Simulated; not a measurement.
Take Bi2Te3 in the Bi2Te3 type structure (space group R-3m, No. 166; a = 4.387 Å, c = 30.286 Å (hexagonal axes)) as the base.

The other end (x = 1) is Bi$_{2}$Se$_{3}$ (space group R-3m, No. 166): 28.21 Å³/atom, gap 0.16 eV.

Level of theory: PBE-D3(BJ) (PAW, without spin-orbit coupling).

Modification: Se replaces 83.3 % of the Te, ordered in a cell of 10 atoms (starting symmetry C2/m) and fully relaxed.

Starting cell:

```yaml
crystal:
  lattice:
    - [-4.18039, 0.00000, 0.00000]
    - [0.00000, -7.24065, 0.00000]
    - [2.09019, 1.20677, 9.61956]
  atoms:
    - { symbol: Bi, position: [0.60022, 0.20007, 0.20044] }
    - { symbol: Bi, position: [0.10022, 0.70007, 0.20044] }
    - { symbol: Bi, position: [0.89978, 0.29993, 0.79956] }
    - { symbol: Bi, position: [0.39978, 0.79993, 0.79956] }
    - { symbol: Se, position: [0.00000, 0.00000, 0.00000] }
    - { symbol: Te, position: [0.50000, 0.50000, 0.00000] }
    - { symbol: Se, position: [0.31402, 0.10467, 0.62804] }
    - { symbol: Se, position: [0.81402, 0.60467, 0.62804] }
    - { symbol: Se, position: [0.18598, 0.39533, 0.37196] }
    - { symbol: Se, position: [0.68598, 0.89533, 0.37196] }
```

Predict the new deviation of the volume from the linear.

The deviation of the volume from the linear (Vegard-type) interpolation is 0.0 %.

What does the calculation give for the mixing energy after the change?

The mixing energy amounts to +22 meV/atom. Here the Te sits in the middle layer of the quintuple layer, the site that Se prefers, so this is the value of an unfavourable arrangement and doesn't show that the alloy unmixes.

Each cell is one ordered arrangement of few atoms, which overstates ordering effects compared with a random alloy. Spin-orbit coupling, missing from the scalar runs, can matter with Bi and Te. No phonon test of stability was made. The zero or small gap of Bi4TeSe5, Bi2Te3 and Bi2Se3 can change with the level of theory.
